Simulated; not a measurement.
Consider Ti vacancy in TiO2 (Pbcn), charge state -4. Level of theory: PBE, PAW (plane waves to 420 eV).

Settings: 96 host sites, the relaxed PBE lattice, the Γ point alone, smearing 0.01 eV, spin-restricted, no image-charge correction. No zero-point or tunnelling terms. The charge state is imposed; whether it is stable for some Fermi level was not computed. Forms of the defect that were not tried may lie lower.

Barriers: single points on a 2×2×2 k-point mesh shifted by half a step at the bands' geometries.

The step: one Ti atom jumps into the vacancy from a nearby Ti site; the atom moves 2.75 Å along (-0.01, 0.31, -0.44) of the unit cell; the moving atom starts with neighbours O at 1.83, O at 1.89, O at 1.91, O at 2.06, O at 2.09, O at 2.10 Å and ends with O at 1.83, O at 1.89, O at 1.91, O at 2.05, O at 2.09, O at 2.10 Å.

Problem. Estimate the migration barrier of this step that PBE, PAW returns for this input.

Solution. 1.78 eV, the same both ways. At the saddle the moving atom has neighbours O at 1.78, O at 1.79, O at 1.87, O at 1.97 Å. The saddle point's order was not checked.
